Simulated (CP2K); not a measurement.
Worked example: self-consistent single point of ZnS (R3m, 2 atoms in the cell) in CP2K.

Method: CP2K 2026.2 with PBE, GAPW, pob-TZVP-rev2 basis, all electrons, non-relativistic.

```
ZnS
1.0
    3.84457     0.00000     0.00000
    1.92229     3.32950     0.00000
    1.92229     1.10983     3.13908
Zn S
1 1
Direct
  0.00531   0.00531   0.00531
  0.25000   0.25000   0.25000
```

Reference input (self-consistent single point, DFT PBE, GPW, DZVP-MOLOPT-SR-GTH basis, GTH-PBE potentials (GTH_POTENTIALS)): CUTOFF = 600 Ry; REL_CUTOFF = 50 Ry; SMEAR/METHOD = FERMI_DIRAC; ELECTRONIC_TEMPERATURE = 232.09 K; KPOINTS/SCHEME = MONKHORST-PACK 3 3 3; XC_FUNCTIONAL = PBE; Zn/BASIS_SET = DZVP-MOLOPT-SR-GTH-q12; Zn/POTENTIAL = GTH-PBE-q12; S/BASIS_SET = DZVP-MOLOPT-SR-GTH-q6; S/POTENTIAL = GTH-PBE-q6; METHOD = GPW; EPS_DEFAULT = 1e-10. This run's input differs from it in these lines:

```diff
@@ -9,6 +9,6 @@
   &DFT
-    BASIS_SET_FILE_NAME BASIS_MOLOPT
-    POTENTIAL_FILE_NAME GTH_POTENTIALS
+    BASIS_SET_FILE_NAME BASIS_pob
+    POTENTIAL_FILE_NAME POTENTIAL
     &QS
-      METHOD GPW
+      METHOD GAPW
       EPS_DEFAULT 1E-10
@@ -16,3 +16,3 @@
     &MGRID
-      CUTOFF 600
+      CUTOFF 400
       REL_CUTOFF 50
@@ -24,3 +24,3 @@
       MAX_SCF 100
-      ADDED_MOS 4
+      ADDED_MOS 8
       &DIAGONALIZATION
@@ -74,8 +74,8 @@
     &KIND Zn
-      BASIS_SET DZVP-MOLOPT-SR-GTH-q12
-      POTENTIAL GTH-PBE-q12
+      BASIS_SET pob-TZVP-rev2
+      POTENTIAL ALL
     &END KIND
     &KIND S
-      BASIS_SET DZVP-MOLOPT-SR-GTH-q6
-      POTENTIAL GTH-PBE-q6
+      BASIS_SET pob-TZVP-rev2
+      POTENTIAL ALL
     &END KIND
```

Log, with long lists cut:

```
 SCF WAVEFUNCTION OPTIMIZATION

  Step     Update method      Time    Convergence         Total energy    Change
     1 NoMix/Diag. 0.20E+00      -     3.39653228     -2177.3976099755 -2.18E+03
     2 Broy./Diag. 0.20E+00      -     0.07042421     -2178.1738052061 -7.76E-01
     3 Broy./Diag. 0.20E+00      -     0.05848039     -2177.7249734770  4.49E-01
     4 Broy./Diag. 0.20E+00      -     0.09714479     -2176.5414817626  1.18E+00
     5 Broy./Diag. 0.20E+00      -     0.17316350     -2178.1096406421 -1.57E+00
     6 Broy./Diag. 0.20E+00      -     0.81331561     -2174.6001337200  3.51E+00
   [... 90 lines left out ...]
    97 Broy./Diag. 0.20E+00      -     8.76003886     -2197.1096641074 -5.00E+01
    98 Broy./Diag. 0.20E+00      -     8.76025885     -2147.0761170022  5.00E+01
    99 Broy./Diag. 0.20E+00      -     8.76024237     -2197.1081385297 -5.00E+01
   100 Broy./Diag. 0.20E+00      -     8.76047126     -2147.0747221967  5.00E+01
  Leaving inner SCF loop after reaching   100 steps.

  Overlap energy of the core charge distribution:               0.00000000000012
  Self energy of the core charge distribution:               -918.66499976557634
  Core Hamiltonian energy:                                  -1269.98162675988829
  Hartree energy:                                              65.09740269060822
   [... lines left out ...]
  Fermi energy:                                                 0.57156845395975
  Total energy:                                             -2147.07472219665760
   [... lines left out ...]
 *  /   \                                                                      *
 * [ABORT]                                                                     *
 *  \___/     SCF run NOT converged. To continue the calculation regardless,   *
 *    |             please set the keyword IGNORE_CONVERGENCE_FAILURE.         *
 *  O/|                                                                        *
 * /| |                                                                        *
 * / \                                                            qs_scf.F:702 *
 *******************************************************************************

 ===== Routine Calling Stack =====

            4 scf_env_do_scf
            3 qs_energies
            2 qs_forces
            1 CP2K
Abort(1) on node 0 (rank 0 in comm 0): application called MPI_Abort(MPI_COMM_WORLD, 1) - process 0
```

The run ended unconverged after 100 iterations. 

The starting cell has typed, rounded lattice constants, without a prior relaxation at this level. Its lattice was rescaled by up to half a per cent. One atom was moved a little off its site on purpose. The total energy still swung by about 50 hartree from step to step at the end, so the energies and Fermi level in the log are not results.

Cost on one core of a shared machine: roughly 70 s.
